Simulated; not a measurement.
Results of G0W0@PBEsol (plane waves, hard PAW, contour deformation) for SnS (Cmcm, No. 63; start COD 9008295; the high-temperature phase; the formula has other measured phases).

The cell has the measured lattice parameters. Conventional cell: a = 4.1480 Å, b = 11.4800 Å, c = 4.1770 Å, α = 90.00°, β = 90.00°, γ = 90.00°.

The quasiparticle gap at Γ at a fixed k mesh 2×2×2:

```
response cutoff           value (eV)
------------------------  ----------
100 eV, 415 empty bands        4.451
150 eV, 762 empty bands        4.539
200 eV, 1173 empty bands       4.579
250 eV, 1640 empty bands       4.601
```

### Question
Taking the value to converge with the response cutoff E as E^(−3/2), extrapolate from the last two rows.

### Answer
With y = y∞ + c/w and weights w = 2828 and 3953 for the last two rows, y∞ = (w2 y2 − w1 y1)/(w2 − w1) = (3953 × 4.601 − 2828 × 4.579)/1125 = 4.656 eV, which lies 0.055 beyond the last row. Successive pairs of rows give 4.644, 4.653, 4.656. The limit also hangs on the law assumed, so its last digits aren't firm.

The other settings are not extrapolated, so this is the limit in one setting alone.

The smallest gap on this mesh is 1.09 eV, away from Γ.

Spin–orbit coupling is not included.

Note: filled d or f shells below the valence bands can shift G0W0 gaps through exchange with them, which wasn't tested here.

The program is a code for electronic structure.
